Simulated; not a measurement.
Mg$_{2}$Ge under load (space group Fm-3m), r2SCAN with spin-orbit coupling, rigid bands run with an electronic-structure code. Condition of this run: hydrostatic pressure -2 GPa (the target of the relaxation). Band gap 0.41 eV, N_c = 1.17e19 cm⁻³ and N_v = 1.95e19 cm⁻³ at 300 K, conductivity masses of 0.275 mₑ (electrons) and 0.443 mₑ (holes). Take k_BT = 0.02585 eV.

Q: What built-in voltage has an abrupt junction with N_A = 1e17 and N_D = 1e18 cm⁻³, all dopants ionised?

A: V_bi = E_g/e − (k_BT/e) ln(N_c N_v/(N_A N_D)) = 0.41 − 0.02585 × 7.73 = 0.21 V, for the computed gap.

Q: What thermal injection velocity √(2k_BT/πm) limits a ballistic channel?

A: 1.03e7 cm/s for electrons and 8.08e6 cm/s for holes, a ratio of √(m_h/m_e) = 1.27, for dilute carriers.

Q: Find the intrinsic carrier density and the intrinsic Fermi level.

A: n_i = √(N_c N_v) exp(−E_g/2k_BT) = 1.51e19 × exp(−7.93) = 5.4e15 cm⁻³. The level lies (k_BT/2) ln(N_v/N_c) = 7 meV from mid-gap (positive towards the conduction band). Each 0.1 eV added to the gap lowers n_i by a factor of 6.9.

Rigid bands with the computed gap; masses take one relaxation time for all states.
